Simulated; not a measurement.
Consider PtS (space group P4_2/mmc, No. 131; a = 3.475 Å, c = 6.067 Å). Axes: x, y, z lie along a, b, c of the conventional cell.

Computed with PBEsol, no spin-orbit coupling.

It is then changed as follows: every lattice vector is shortened by 1.80 %; the atoms relax in the strained cell.

Task: Predict the stress tensor and what it implies for the stiffness.

Result: Stress of the strained cell less that of the base (GPa, compression positive):
```
   8.66    0.00    0.00
   0.00    8.66    0.00
   0.00    0.00   12.56
```

Then B = −ΔP/(ΔV/V₀) with ΔV/V₀ = -0.0530 gives secant stiffness values (nonlinear terms included at this strain): B (at held cell shape, above the free-shape value) ≈ 188 GPa.

As a check, the harmonic strain energy −½ V₀ Δσ:ε is 31 meV/atom; the computed energy rise is 29 meV/atom.

Stability against distortions was not tested.
